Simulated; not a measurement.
Y₅Si₃ (P6₃/mcm, No. 193; cell taken from a computed entry), treated with PBE (PAW).

Numerical settings: plane-wave cutoff 500 eV, scalar-relativistic PAW data made under PBE.

Computed at the level's own relaxed cell.

**Question.** What does this level give for the volume per atom, lattice constant a and lattice parameter c?

**Answer.** 
volume per atom: 24.67 Å³/atom
lattice constant a: 8.452 Å
lattice parameter c: 6.381 Å

Note: the relaxation could not lower the start's symmetry, so the cell can be a saddle point above a distorted one.

The computed numbers hold no vibrational or temperature effects.

Cost on a shared machine: very roughly 7 core-minutes.

The program is a quantum-chemistry and plane-wave code.
